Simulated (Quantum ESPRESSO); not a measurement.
# Short convergence ladders for Rb (Im-3m, 1 atom in the cell)

```xyz
1
Lattice="2.8335 2.8335 2.8335 -2.8335 2.8335 2.8335 -2.8335 -2.8335 2.8335" Properties=species:S:1:pos:R:3 pbc="T T T"
Rb     0.0000     0.0000     0.0000
```

Base method: LDA (PW92), PseudoDojo standard norm-conserving (LDA) pseudopotentials (plane waves; Quantum ESPRESSO).

Base settings: ecutwfc = 45 Ry; occupations = smearing; smearing = fd; degauss = 0.0073499 Ry; potentials = {Rb: Rb.upf}; K_POINTS = automatic 7 7 7 0 0 0; conv_thr = 1e-08 Ry.

The count of work is k-points × plane waves × bands × iterations; it is no time. Core times come from one kind of shared machine, to one figure; runs under 30 s give none.

**The cutoff for other potential files**

Level: DFT, LDA (PZ), plane waves, PSlibrary PAW (LDA) pseudopotentials.

In this ladder: pseudopotentials = {Rb: Rb.pz-spn-kjpaw_psl.1.0.0.UPF}. Moved along: ecutrho.

The second cell is the first with its lattice scaled by 0.98.

The mesh stays at the base's, so the ladder's end is converged at best in this setting alone.

Only quantities that move along the ladder and can be compared are tabulated.

```csv
ecutwfc,free energy less the last step's (meV/atom),energy of the compressed cell less the first (meV/atom),pressure (GPa),count of work / last
18 Ry,438.30,-10.81,-2.89,0.11
22 Ry,164.94,-13.29,-1.41,0.15
28 Ry,44.08,-12.31,-0.74,0.21
34 Ry,12.49,-12.20,-0.52,0.28
40 Ry,6.99,-12.32,-0.44,0.36
48 Ry,6.34,-12.24,-0.44,0.47
60 Ry,1.75,-12.27,-0.45,0.66
80 Ry,0.00,-12.30,-0.43,1.0
```

Coarsest ecutwfc that holds the pressure within 0.1 GPa of the last step, with all finer ones: 34 Ry, at 0.28 of the last step's count of work; the step before is off by 0.31 GPa.

Coarsest ecutwfc that holds the free energy within 5 meV/atom of the last step, with all finer ones: 60 Ry; the step before is off by 6.3 meV/atom.

Coarsest ecutwfc that holds the energy of the compressed cell less the first within 0.5 meV/atom of the last step, with all finer ones: 28 Ry, at 0.21 of the last step's count of work; the step before is off by 1.00 meV/atom.

Two neighbours can agree and both be off: 40 Ry and 48 Ry differ by 0.66 meV/atom in the free energy, yet lie 7.0 and 6.3 meV/atom from the last step.

At the lowest cutoff the pressure lies 2.5 GPa under the last step's, the usual sign of Pulay stress in an incomplete plane-wave basis.

**The cutoff for other potential files**

Level: DFT, LDA (PZ), plane waves, PSlibrary ultrasoft (LDA, semicore) pseudopotentials.

In this ladder: pseudopotentials = {Rb: Rb.pz-spn-rrkjus_psl.1.0.0.UPF}. Moved along: ecutrho.

The second cell is the first with its lattice scaled by 0.98.

The mesh stays at the base's, so the ladder's end is converged at best in this setting alone.

Only quantities that move along the ladder and can be compared are tabulated.

| ecutwfc | free energy less the last step's (meV/atom) | energy of the compressed cell less the first (meV/atom) | pressure (GPa) | count of work / last |
|---|---|---|---|---|
| 18 Ry | 436.21 | -10.70 | -2.87 | 0.11 |
| 22 Ry | 164.64 | -13.18 | -1.40 | 0.15 |
| 28 Ry | 44.07 | -12.21 | -0.74 | 0.21 |
| 34 Ry | 12.49 | -12.11 | -0.52 | 0.28 |
| 40 Ry | 6.99 | -12.23 | -0.43 | 0.36 |
| 48 Ry | 6.34 | -12.15 | -0.44 | 0.47 |
| 60 Ry | 1.75 | -12.18 | -0.45 | 0.66 |
| 80 Ry | 0.00 | -12.20 | -0.43 | 1.0 |

Coarsest ecutwfc that holds the energy of the compressed cell less the first within 0.2 meV/atom of the last step, with all finer ones: 28 Ry, at 0.21 of the last step's count of work; the step before is off by 0.98 meV/atom.

Coarsest ecutwfc that holds the free energy within 5 meV/atom of the last step, with all finer ones: 60 Ry; the step before is off by 6.3 meV/atom.

Coarsest ecutwfc that holds the pressure within 0.05 GPa of the last step, with all finer ones: 40 Ry, at 0.36 of the last step's count of work; the step before is off by 0.09 GPa.

Two neighbours can agree and both be off: 40 Ry and 48 Ry differ by 0.66 meV/atom in the free energy, yet lie 7.0 and 6.3 meV/atom from the last step.

At the lowest cutoff the pressure lies 2.4 GPa under the last step's, the usual sign of Pulay stress in an incomplete plane-wave basis.

**The relaxed cell against the cutoff**

In this ladder: calculation = vc-relax; tprnfor = default; tstress = default.

The mesh stays at the base's, so the ladder's end is converged at best in this setting alone.

Only quantities that move along the ladder and can be compared are tabulated.

| ecutwfc | relaxed volume (Å³/atom) | relaxation steps | core time / last (rough) |
|---|---|---|---|
| 22 Ry | 52.705 | 6 | – |
| 27 Ry | 62.719 | 7 | – |
| 31 Ry | 69.502 | 7 | – |
| 38 Ry | 76.476 | 9 | 0.2 |
| 45 Ry | 77.497 | 10 | 0.3 |
| 54 Ry | 77.458 | 10 | 0.4 |
| 68 Ry | 77.457 | 10 | 0.6 |
| 90 Ry | 77.499 | 10 | 1 |

Coarsest ecutwfc that holds the relaxed volume within 0.387 Å³/atom of the last step, with all finer ones: 45 Ry, at about 0.3 of the last step's time; the step before is off by 1.0 Å³/atom.

At the lowest cutoff the cell relaxes to a volume 32 % smaller than at the highest.

On the base run: the starting cell has typed, rounded lattice constants, without a prior relaxation at this level. Its lattice was rescaled by up to half a per cent.
